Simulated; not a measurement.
Dopant-vacancy pairs in bcc W: the barrier for the dopant to change places with the neighbouring vacancy. The numbers are results of PBE, PAW (plane waves to 420 eV), not measurements. Climbing-image NEB, static nuclei, no finite-size correction; this step alone does not carry the dopant far.

```json
[
 {"Dopant": "V, pair charge 0", "Hop (Å)": "2.73", "Neighbours at the saddle": "2 W at 2.65, W at 2.67, 2 W at 2.69, W at 2.72, W at 3.31, 2 W at 3.32 Å", "Cell": "36 sites, 3×3×5 shifted, single points at the geometries of a band on a coarser mesh"},
 {"Dopant": "Zn, pair charge 0", "Hop (Å)": "2.28", "Neighbours at the saddle": "4 W at 2.67, 2 W at 2.69, 6 W at 3.42 Å", "Cell": "36 sites, 3×3×5 shifted, single points at the geometries of a band on a coarser mesh"},
 {"Dopant": "Zr, pair charge 0", "Hop (Å)": "2.33", "Neighbours at the saddle": "4 W at 2.75, 2 W at 2.79, W at 3.41, W at 3.42, 2 W at 3.43, 2 W at 3.44 Å", "Cell": "36 sites, 3×3×5 shifted, single points at the geometries of a band on a coarser mesh"}
]
```

Problem. Rank these dopants by that barrier, lowest first.

Solution. Zn, pair charge 0 (0.32 eV), Zr, pair charge 0 (0.70 eV), V, pair charge 0 (1.27 eV)
